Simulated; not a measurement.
**YN (model structure, started from the GeS type, Fm-3m, No. 225, 8 atoms in the cell): properties by level of theory**

| level (code) | lattice parameter a (Å) | cohesive energy (eV/atom) | band gap (eV) |
|---|---|---|---|
| LDA | 4.820 | 7.43 | 0.06 |
| PBE-D3(BJ) | 4.869 | 6.76 | 0.17 |
| r²SCAN | 4.896 | 6.41 | 0.58 |

Computed values are for a static lattice. Levels without +SOC have no spin–orbit coupling; where heavier elements are present it shifts gaps, mostly down, and can invert bands.  Values are at the level's own relaxed cell, except LDA's band gap, which is at the PBEsol cell. Cutoffs differ between the levels. The program's density-functional and Hartree–Fock values are scalar-relativistic unless marked +SOC, with PAW data made under PBE.

The program's density-functional and Hartree–Fock values are scalar-relativistic unless marked +SOC, with PAW data made under PBE.

Free atoms are spin-polarised, in the lowest state found (yttrium: one unpaired electron under LDA and PBE, but three under r²SCAN, so the cohesive energies refer to different atomic states); at levels without +SOC their spin–orbit coupling is left out.

A model structure was made by putting elements into a prototype or built by hand; here it ended with the formula and space group of a phase in our tables.

The program is an electronic-structure code.
